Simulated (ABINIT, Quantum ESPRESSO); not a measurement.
A Quantum ESPRESSO input for a self-consistent single point of Cl (P1, 4 atoms in the cell) (DFT, PBE, plane waves, GBRV 1.5 ultrasoft (PBE) pseudopotentials):

```fortran
&control
  calculation = 'scf'
  prefix = 'Cl'
  outdir = './out'
  pseudo_dir = './'
  tprnfor = .true.
  tstress = .true.
/
&system
  ibrav = 0
  nat = 4
  ntyp = 1
  ecutwfc = 40
  ecutrho = 200
  occupations = 'smearing'
  smearing = 'fermi-dirac'
  degauss = 0.000734986
/
&electrons
  conv_thr = 1.0d-9
  mixing_beta = 0.4
/
ATOMIC_SPECIES
Cl    35.4500  cl_pbe_v1.4.uspp.F.UPF
ATOMIC_POSITIONS crystal
Cl    0.88259700    0.88360200    0.89135900
Cl    0.61926600    0.62146800    0.40178700
Cl    0.37488500    0.37868600    0.60781500
Cl    0.12325300    0.11624400    0.09904000
K_POINTS automatic
5 5 2  0 0 0
CELL_PARAMETERS angstrom
   2.19520000    -3.05760000     0.00000000
   2.19520000     3.05760000     0.00000000
   0.00000000     0.00000000     8.09480000
```

**Question.** Translate this input to ABINIT.

**Answer.** This is the input that was run; spellings and numerical settings could be chosen otherwise.

```
# Cl, PseudoDojo nc-sr-05 PBE standard
pp_dirpath "./"
pseudos "Cl.upf"
acell 3.7640165781 3.7640165781 8.0948000000 Angstrom
rprim
         0.5832067831   -0.8123237336   -0.0000000000
         0.5832067831    0.8123237336    0.0000000000
         0.0000000000    0.0000000000    1.0000000000
natom 4
ntypat 1
znucl 17
typat 1 1 1 1
xred
         0.8825970000    0.8836020000    0.8913590000
         0.6192660000    0.6214680000    0.4017870000
         0.3748850000    0.3786860000    0.6078150000
         0.1232530000    0.1162440000    0.0990400000
ecut 29 Ha
ixc 11
occopt 3
tsmear 0.00036749
nband 19
kptopt 1
ngkpt 5 5 2
nshiftk 1
shiftk 0 0 0
nstep 100
toldfe 1.0e-09
prtwf 0
prtden 0
enunit 1
```

Basis, cutoffs, solver keys and any potentials are the target program's own. This input uses DFT, PBE, plane waves, norm-conserving pseudopotentials (PseudoDojo nc-sr-05 PBE standard).

The starting cell has typed, rounded lattice constants, without a prior relaxation at this level. Its atoms were displaced at random from the sites of space group no. 64. For this run, on top of that: lattice scaled by 0.98.
